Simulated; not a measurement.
The slab is beta-cristobalite SiO2(100) with geminal silanols, 2x2 cell, lowest Si atoms H-capped and held; cell 10.3 x 10.3 Å; in-plane lattice constant set by hand; about 5 Å thick over the host's atoms, 20 atoms held. Calculation: PBE-D3(BJ) (plane waves to 420 eV, PAW). k mesh 1 x 1 x 1. The slab states were run without spin polarisation. Results hold for this slab, coverage and mesh. No zero-point or entropy terms are included. Each state was relaxed from one prepared geometry.

One HF a cell is brought to H2O placed on the surface. Relaxed result near the molecule:

```csv
atom,x (Å),y (Å),z (Å)
Si(1),10.407,5.515,5.715
O(36),11.788,10.336,6.674
H(37),11.535,9.796,7.459
O(38),9.251,11.181,6.703
H(39),8.315,10.908,6.542
O(42),9.096,5.931,6.613
H(43),8.210,5.500,6.465
O(46),6.725,10.333,6.540
H(47),6.863,9.470,6.973
O(48),6.595,5.120,6.611
O(w0),8.269,8.154,7.889
H(w1),8.562,7.349,7.368
H(w2),7.819,7.787,8.669
F(b0),10.587,8.867,8.646
H(b1),9.665,8.669,8.368
```

### Question
What is the energy change on arrival against the free HF and the slab before, and how much of it is dispersion?

### Answer
-0.63 eV (negative: bound); the D3 term gives -0.06 eV of it. Its closest contacts to the rest of the cell: H(b1)...O(w0) 1.56 Å, F(b0)...H(37) 1.78 Å, H(b1)...H(w1) 1.99 Å. The HF and the water molecule both stay intact on arrival, held by hydrogen bonds.

The cristobalite slab is an idealised model of a hydroxylated silica surface, not a relaxed bulk phase.
